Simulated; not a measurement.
Abridged output:

```
Pseudopotential: Tl, paw, valence charge 13
Pseudopotential: Sb, paw, valence charge 15
Pseudopotential: Br, paw, valence charge 7
Crystal: 8 atoms, lattice volume = 236.864 Å³
Basis set: ecut = 420 eV, 4643 PW (Γ), exchange–correlation on 90×90×80 points (8 copies of the dense FFT grid, shifted against one another)
Bands: 50, of which v1, the nominal top of the filled ones, is band 42 counted from 1 (41 counted from 0)
Symmetry: 8 space group operations
k-points: 105 of 512
Functional: x = pbesol(κ = 0.804, μ = 0.12345679012345678), c = pbesol(β = 0.046)
SCF iter   1: F=—  HF=-46362.790008 eV  |F-HF|=—  |Δ(HF+E_count)|=         —  Δρ=3.37e-2  dr2=5.85e0  ethr=3.10e-3  ⟨swp⟩=9.5  Hψ=23264  notcnv=0  defer=2
SCF iter   2: F=—  HF=-46361.326227 eV  |F-HF|=—  |Δ(HF+E_count)|=    1.46e0  Δρ=1.65e-2  dr2=1.70e0  ethr=3.10e-3  ⟨swp⟩=3.0  Hψ=11185  notcnv=0  defer=130
SCF 1 converged in 11 iterations: F = -46360.630300 eV  dr2 = 7.62e-10
SCF converged after 11 iterations
Free energy (F): -46360.630300 eV
Internal energy: -46360.606621 eV  (E = F + TS)
E sigma→0 (E₀):  -46360.618460 eV
Entropy (-TS):   -0.023679 eV (-2.960 meV/atom)
Fermi energy:    7.358898 eV
--- Forces (eV/Å), atoms counted from 1 ---
  atom   1  Tl    -0.00000000    -0.00196172     0.00000000
  atom   2  Sb     0.00000000     0.00086095    -0.00000000
  atom   3  Tl     0.00000000     0.00196172    -0.00000000
  atom   4  Sb    -0.00000000    -0.00086095     0.00000000
  atom   5  Br    -0.00009325    -0.00078665    -0.00000000
  atom   6  Br     0.00009325    -0.00078665     0.00000000
  atom   7  Br    -0.00009325     0.00078665    -0.00000000
  atom   8  Br     0.00009325     0.00078665     0.00000000
--- Stress (GPa, compression-positive) ---
       -0.000840      -0.000000       0.000000
       -0.000000      -0.006046      -0.000000
        0.000000      -0.000000      -0.010984
  P = ⅓ Tr σ = -0.0060 GPa (-0.060 kbar)
```

Task: What was computed, and what are the main results?

Result: TlSbBr2, 8 atoms in the cell, with Kohn–Sham DFT with the PBEsol functional, run with PAW and 420 eV plane waves, scalar-relativistic without spin-orbit coupling, earlier PAW set. The last SCF converged to F = -46360.630300 eV, or -5795.0788 eV per atom, at a pressure of -0.01 GPa. The total energy compares only with runs of the same code, potentials and settings.

These are small ordered cells, not random alloys; other orderings at the same x differ. Stability against distortions was not tested. The final runs are not spin-polarised. The cell was made from TlBr by this change: x(Sb) = 0.5, 8 atoms, Cmcm.
